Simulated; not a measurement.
# Worked sum: reaction energy

Subject: the reaction energy. Reaction: K(BN)8 (Cm) + K (bcc) → 2 K(BN)4 (Amm2). The sign is products less reactants.

K(BN)4 (Amm2), 18 atoms in the primitive cell, which is half the conventional one; this is a structure built by hand that this text hasn't matched to a measured one. Conventional cell: a = 14.5929 Å, b = 5.0127 Å, c = 8.6822 Å, α = β = γ = 90.00°.

K(BN)8 (Cm), 17 atoms in the primitive cell, which is half the conventional one; this is a structure built by hand that this text hasn't matched to a measured one; metallic (partly filled levels) with PBE. Conventional cell: a = 8.682 Å, b = 5.013 Å, c = 10.650 Å, α = γ = 90.00°, β = 90.17°.

The program with PAW potentials; structures come from PBE+D3(BJ) relaxations, nuclei static, no net charge. The program runs with its default PAW set. Larger cells are relaxed on a coarser mesh till forces fall under 0.03 eV/Å, which some starts already meet.

Total energies of the cells in eV, at zero smearing width. They compare only within one column; the weights balance every element.

```tsv
cell	atoms	weight	PBE+D3(BJ)
K(BN)4 (Amm2)	18	+1	-7416.38519
K(BN)8 (Cm)	17	−1	-5878.90747
K (bcc)	1	−1	-1537.90145
```

PBE+D3(BJ): (-7416.38519) − (-5878.90747) − (-1537.90145) = 0.424 eV.

What follows from the PBE+D3(BJ) value: Per mole of the reaction as written, 0.424 eV × 96.485 = 40.9 kJ.
